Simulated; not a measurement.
Results of HSE06-D3(BJ) (plane waves, PAW) for antifluorite Li₂Te.

Settings: plane-wave cutoff 460 eV, 8×8×8 k mesh, Fermi–Dirac smearing 0.01 eV, scalar-relativistic PAW data made under PBE.

The cell is scaled about its equilibrium volume:

| V (Å³/atom) | P (GPa) | direct gap at Γ (eV) | smallest gap on the k mesh (eV) |
|---|---|---|---|
| 19.608 | 1.89 | 4.695 | 2.956 |
| 20.169 | 0.82 | 4.562 | 3.005 |
| 20.640 | 0.01 | 4.456 | 3.044 |
| 21.156 | -0.76 | 4.344 | 3.082 |
| 21.672 | -1.45 | 4.238 | 3.118 |

The fundamental gap (3.04 eV at the equilibrium volume, on the SCF mesh) lies elsewhere than Γ–Γ.

Spin–orbit coupling is not included; with these elements it can move the gap by several tenths of an eV or more.

The program is a code for electronic structure.
